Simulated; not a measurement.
Take CdTe in the zinc blende structure (space group F-43m, No. 216; a = 6.618 Å) as the base.

Calculations: PBE (plane waves to 420 eV, PAW, no SOC).

One change was made to it. Results:

```json
[
 {"quantity": "band gap", "base": "0.59 eV", "after": "0.50 eV"},
 {"quantity": "volume per atom", "base": "36.23 Å³", "after": "29.73 Å³"}
]
```

### Question
What was done to the base?
A. Te → Pt
B. Te → Se
C. Te → Cr

### Answer
B, Te → Se. For comparison, the band gap in the other runs: Te → Cr gives zero; Te → Pt gives zero.

The magnetic state is the one reached from the starting moments; the real material's order can differ, and small cells can't hold many antiferromagnetic ones. Spin-orbit coupling, missing from the scalar runs, can matter with Pt and Te. Whether these cells are dynamically stable was not tested. As relaxed here, CrCd and CdPt are hypothetical phases, not in the database extracts checked. Spin-polarised in the final run: CrCd; the other runs are not.

The program is an electronic-structure code.
